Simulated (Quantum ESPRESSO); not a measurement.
A self-consistent single point of MgF2 (P4_2/mnm, 6 atoms in the cell) with Quantum ESPRESSO.

Method: LDA (PZ), GBRV 1.5 ultrasoft (LDA) pseudopotentials (plane waves; Quantum ESPRESSO 7.5).

```xyz
6
Lattice="4.7327 0.0000 0.0000 0.0000 4.7327 0.0000 0.0000 0.0000 3.1244" Properties=species:S:1:pos:R:3 pbc="T T T"
Mg     0.0000     0.0000     0.0000
Mg     2.3664     2.3664     1.5622
F      1.4340     1.4340     0.0000
F      3.8004     0.9323     1.5622
F      0.9323     3.8004     1.5622
F      3.2987     3.2987     0.0000
```

Reference input (self-consistent single point, DFT, PBE, plane waves, SSSP 1.1.2 efficiency (PBE) pseudopotentials): ecutwfc = 40 Ry; ecutrho = 320 Ry; occupations = smearing; smearing = fermi-dirac; degauss = 0.00147 Ry; potentials = {Mg: Mg.pbe-n-kjpaw_psl.0.3.0.UPF, F: f_pbe_v1.4.uspp.F.UPF}; K_POINTS = automatic 4 4 6 0 0 0; conv_thr = 1e-10 Ry; mixing_beta = 0.4. This run's input differs from it in these lines:

```diff
@@ -13,3 +13,3 @@
  ecutwfc = 40
- ecutrho = 320
+ ecutrho = 200
  occupations = 'smearing'
@@ -23,4 +23,4 @@
 ATOMIC_SPECIES
-Mg    24.3050  Mg.pbe-n-kjpaw_psl.0.3.0.UPF
-F     18.9984  f_pbe_v1.4.uspp.F.UPF
+Mg    24.3050  mg_lda_v1.4.uspp.F.UPF
+F     18.9984  f_lda_v1.4.uspp.F.UPF
 ATOMIC_POSITIONS {crystal}
```

Output, abridged:

```
     Self-consistent Calculation

     iteration #  1     ecut=    40.00 Ry     beta= 0.40

     Threshold (ethr) on eigenvalues was too large:
     Diagonalizing with lowered threshold

     total energy              =    -445.22028756 Ry
     estimated scf accuracy    <       0.39357284 Ry

     iteration #  2     ecut=    40.00 Ry     beta= 0.40

     total energy              =    -445.28555665 Ry
     estimated scf accuracy    <       0.03294704 Ry

     iteration #  3     ecut=    40.00 Ry     beta= 0.40

     total energy              =    -445.28331710 Ry
     estimated scf accuracy    <       0.00869349 Ry

   [... 5 blocks of this kind left out ...]

     iteration #  9     ecut=    40.00 Ry     beta= 0.40

     total energy              =    -445.28387054 Ry
     estimated scf accuracy    <          1.0E-10 Ry

     iteration # 10     ecut=    40.00 Ry     beta= 0.40
     End of self-consistent calculation

     the Fermi energy is     6.9982 ev

!    total energy              =    -445.28387054 Ry
     estimated scf accuracy    <          1.6E-11 Ry
     smearing contrib. (-TS)   =      -0.00000000 Ry
     internal energy E=F+TS    =    -445.28387054 Ry

     convergence has been achieved in  10 iterations

     Forces acting on atoms (cartesian axes, Ry/au):

     atom    1 type  1   force =     0.00000000    0.00000000    0.00000000
     atom    2 type  1   force =     0.00000000    0.00000000    0.00000000
     atom    3 type  2   force =     0.00397408    0.00397408   -0.00000000
     atom    4 type  2   force =     0.00397408   -0.00397408    0.00000000
     atom    5 type  2   force =    -0.00397408    0.00397408    0.00000000
     atom    6 type  2   force =    -0.00397408   -0.00397408   -0.00000000

     Total force =     0.011240     Total SCF correction =     0.000000

          total   stress  (Ry/bohr**3)                   (kbar)     P=     -104.28
  -0.00068281   0.00000000   0.00000000         -100.45        0.00        0.00
   0.00000000  -0.00068281   0.00000000            0.00     -100.45        0.00
   0.00000000   0.00000000  -0.00076109            0.00        0.00     -111.96

   JOB DONE.
```

The run converged in 10 iterations. Against the reference run the pressure goes from -3.15 to -10.43 GPa, the largest force goes from 0.077 to 0.145 eV/Å and the gap on the mesh goes from 6.630 to 6.296 eV.

The starting cell has typed, rounded lattice constants, without a prior relaxation at this level. Its lattice was rescaled by a random factor within 2.5 % of one. With a pressure of about -10 GPa the cell is away from its equilibrium volume at this level.

Cost on one core of a shared machine: roughly 30 s.
